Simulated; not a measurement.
The starting structures come from a database of crystals and need not be the phases stable at ambient conditions.

By PBEsol, the system below comes out a metal.

Number of open channels of spin up (imposed ferromagnetic order) at the Fermi level over the two-dimensional zone of VPt$_{3}$ (I4/mmm, not sure to be the ambient phase, 4 atoms a cell, 14.8 Å³ an atom, -7 GPa at this level), current along the normal of (100), in fractions of the in-plane reciprocal vectors; no spin-orbit coupling.

The numbers are results of PBEsol (plane waves, PAW), not measurements.

```
|333513333566966533331533|
|333503335566666553330533|
|333533335556665553333533|
|000531305856665850313500|
|000100133869996833100100|
|000100103666966630100100|
|000100133869996833100100|
|000531305856665850313500|
|333533335556665553333533|
|333503335566666553330533|
|333513333566966533331533|
|663303300669996600330336|
```
Scale: ten equal steps from 2 (start of '0') to 8 (end of '9'), in the order '0123456789'; x runs from -0.500 to 0.458, y from -0.500 (bottom) to 0.417 (top).

Task: The cell's area is 30.55 Å². Estimate the mean number of channels and the conductance per area of one spin.

Result: Mean 4.31 channels, 0 % of the zone closed; G/A = 3.874 × 10⁻⁵ S × 4.31 / 30.55 Å² = 0.55 × 10¹⁵ S/m².
